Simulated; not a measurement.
**Formation energies carbides, borides, silicides and germanides: r2SCAN from PBE**

Each is the energy of the compound less that of its elements in their usual solids (graphite, black P, α-B, solid Br, I and Hg) or diatomic gases, per atom. Values in eV/atom. Rows that turn metallic or change their spin order or moment between the two levels are left out.

All numbers come from an electronic-structure code, plane waves with PAW, the program's default PAW set, cutoff 420 eV, 500 eV for r2SCAN. The structures are at rest with PBE+D3(BJ); other levels are single points on them. Neutral cells; Fermi-Dirac smearing of at most 0.10 eV in the solids, energies taken to zero width. The lattices are those relaxed with PBE+D3(BJ), so at other levels the solids can be strained, which adds to the spread. A dispersion term (D3(BJ), or D4 for r2SCAN) was computed beside these levels and is taken off wherever the name lacks it. Static lattices, no vibrational contributions. The runs are scalar-relativistic, without spin-orbit coupling. † marks rows with a model cell or a structure that isn't matched here to a measured phase.

```tsv
system	spin state with PBE	PBE	r2SCAN
1. Mo2SiC (P6₃/mmc) †	solids without spin	-0.13	-0.10
2. KC4 (Cmme) †	solids without spin	-0.04	-0.04
3. InMo2C (P6₃/mmc) †	solids without spin	0.00	?
4. SiC (rock salt) †	solids without spin	0.53	0.52
5. AlMo2C (P6₃/mmc) †	solids without spin	-0.17	-0.17
6. AlC6 (P6/mmm) †	solids without spin	0.33	0.37
7. NaC6 (Im-3m) †	solids without spin	0.93	0.94
8. ZrC (rock salt)	solids without spin	-0.87	-1.01
```

**Question.** Use a least-squares line through the complete rows, the r2SCAN value on the PBE value, to estimate the missing value.

**Answer.** With x = the PBE value and y = the r2SCAN value, the seven complete rows give Σx = 0.58, Σy = 0.51, Σx² = 2.0590, Σxy = 2.1941. The slope is b = (nΣxy − ΣxΣy)/(nΣx² − (Σx)²) = 1.070 and the intercept a = (Σy − bΣx)/n = -0.016 eV/atom. The fitted rows themselves scatter about the line by 0.04 eV/atom (root mean square; median size 0.03), most for row 8 (-0.06). For row 3, x = 0.00 gives y = -0.016 + (1.070) × (0.00) = -0.02 eV/atom. The run itself gives -0.02 eV/atom, so the line misses by 0.00 eV/atom.
